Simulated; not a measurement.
Response to strain in C

Start from C in the diamond structure (space group Fd-3m, No. 227; a = 3.5603 Å). Axes: x, y, z lie along the cube axes.

Strains are applied to the cell and any free atomic positions relax; under biaxial strain the out-of-plane vector relaxes too.

Level of theory: r2SCAN, without spin-orbit coupling.

Candidates:
(a) biaxial strain −2.08 %, plane normal [111], relaxed out of plane
(b) biaxial strain −2.50 %, plane normal [111], relaxed out of plane
(c) biaxial strain −0.42 %, plane normal [111], relaxed out of plane
(d) biaxial strain −1.67 %, plane normal [111], relaxed out of plane

Notes on the quantities. energy relative to the base: free energy F.

### Question
Order them by energy relative to the base, highest first.

### Answer
(b) biaxial strain −2.50 %, plane normal [111], relaxed out of plane (+30 meV/atom), (a) biaxial strain −2.08 %, plane normal [111], relaxed out of plane (+21 meV/atom), (d) biaxial strain −1.67 %, plane normal [111], relaxed out of plane (+13 meV/atom), (c) biaxial strain −0.42 %, plane normal [111], relaxed out of plane (+0.8 meV/atom)

Whether these cells are dynamically stable was not tested.
